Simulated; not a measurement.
Take MoTe₂ (space group P6_3/mmc, No. 194; a = 3.434 Å, c = 13.329 Å; layered, stacked along the Cartesian z axis) as the base. Axes: x lies along a and z along c of the hexagonal cell.

Level of theory: plane-wave PAW DFT at the PBEsol-D3(BJ) level (unnamed code 420 eV), no spin-orbit coupling.

Strains are applied to the cell and any free atomic positions relax.

One change was made to it. Results:

```csv
quantity,base,after
energy relative to the base (free energy F),0 meV/atom,+2.6 meV/atom
band gap,0.33 eV,0.10 eV
```

Question: Which change produced these results?
(A) uniaxial strain ε_zz = −3.00 %
(B) uniaxial strain ε_zz = −1.20 %
(C) uniaxial strain ε_zz = −2.40 %
(D) uniaxial strain ε_zz = −1.80 %

Answer: D, uniaxial strain ε_zz = −1.80 %. For comparison, the band gap in the other runs: uniaxial strain ε_zz = −2.40 % gives zero; uniaxial strain ε_zz = −3.00 % gives zero; uniaxial strain ε_zz = −1.20 % gives 0.18 eV.

The mesh was chosen for an insulator and is coarse for the gapless case. Spin-orbit coupling, missing from the scalar runs, can matter with Te. Stability against distortions was not tested. All final runs are without spin polarisation. Gaps under 0.05 eV, about the width of the smearing, are given as zero. A zero or small gap of MoTe2 under uniaxial strain ε_zz = −1.80 %, MoTe2 under uniaxial strain ε_zz = −2.40 %, MoTe2 under uniaxial strain ε_zz = −3.00 % and MoTe2 under uniaxial strain ε_zz = −1.20 % can be the functional's error rather than a property of the material.
